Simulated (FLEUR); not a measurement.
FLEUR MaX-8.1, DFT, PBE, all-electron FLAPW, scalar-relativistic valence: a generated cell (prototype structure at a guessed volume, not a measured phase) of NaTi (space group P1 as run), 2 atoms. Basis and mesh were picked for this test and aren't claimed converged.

| Quantity | Result |
|---|---|
| cell | 3.71, 3.71, 3.71 Å; 90, 90, 90° |
| task | ground state |
| k mesh | 4×4×4 |
| jspins | 1 |
| itmax | 100 |
| minDistance | 0.0001 me/bohr^3 |
| fermiSmearingEnergy | 0.004 Hartree |
| k-points after symmetry | 36 |
| basis functions | 284 |
| bands | 17 |
| symmetry operations | 1 |
| Kmax (1/bohr) | 3.6 |

One run each.

All on 4 ranks. Base settings, kept where nothing else is said: imix = Anderson (default), alpha = 0.05 (default), maxIterBroyd = 15 (default), precondParam = 0 (default). The settings tried:
- imix = Pulay
- imix = aPulay
- precondParam = 0.5
- maxIterBroyd = 3
- precondParam = 1.0
- imix = straight, alpha = 0.2
- alpha = 0.01
- precondParam = 0.3
- imix = pPulay
- precondParam = 0.7
- imix = rPulay
- maxIterBroyd = 6
- the base settings
- alpha = 0.02
- alpha = 0.3
- precondParam = 1.5
- alpha = 0.2
- alpha = 0.5
- maxIterBroyd = 99
- alpha = 0.1
- maxIterBroyd = 30

**Question.** Predict which of these converge in the fewest iterations.

**Answer.** Fewest iterations, with those close behind: alpha = 0.5 (9); alpha = 0.3 (12). Most among those that reach the base run's result: imix = straight, alpha = 0.2 (56). All converged.

```json
[
 {"setting": "alpha = 0.5", "iterations": "9", "end": "converged"},
 {"setting": "alpha = 0.3", "iterations": "12", "end": "converged"},
 {"setting": "alpha = 0.2", "iterations": "13", "end": "converged"},
 {"setting": "precondParam = 0.7", "iterations": "14", "end": "converged"},
 {"setting": "the base settings", "iterations": "15", "end": "converged"},
 {"setting": "imix = Pulay", "iterations": "15", "end": "converged"},
 {"setting": "imix = rPulay", "iterations": "15", "end": "converged"},
 {"setting": "alpha = 0.1", "iterations": "15", "end": "converged"},
 {"setting": "maxIterBroyd = 30", "iterations": "15", "end": "converged"},
 {"setting": "maxIterBroyd = 99", "iterations": "15", "end": "converged"},
 {"setting": "precondParam = 0.3", "iterations": "15", "end": "converged"},
 {"setting": "maxIterBroyd = 6", "iterations": "16", "end": "converged"},
 {"setting": "precondParam = 0.5", "iterations": "17", "end": "converged"},
 {"setting": "precondParam = 1.0", "iterations": "17", "end": "converged"},
 {"setting": "alpha = 0.02", "iterations": "18", "end": "converged"},
 {"setting": "precondParam = 1.5", "iterations": "18", "end": "converged"},
 {"setting": "alpha = 0.01", "iterations": "19", "end": "converged"},
 {"setting": "imix = aPulay", "iterations": "20", "end": "converged"},
 {"setting": "maxIterBroyd = 3", "iterations": "29", "end": "converged"},
 {"setting": "imix = pPulay", "iterations": "37", "end": "converged"},
 {"setting": "imix = straight, alpha = 0.2", "iterations": "56", "end": "converged"}
]
```
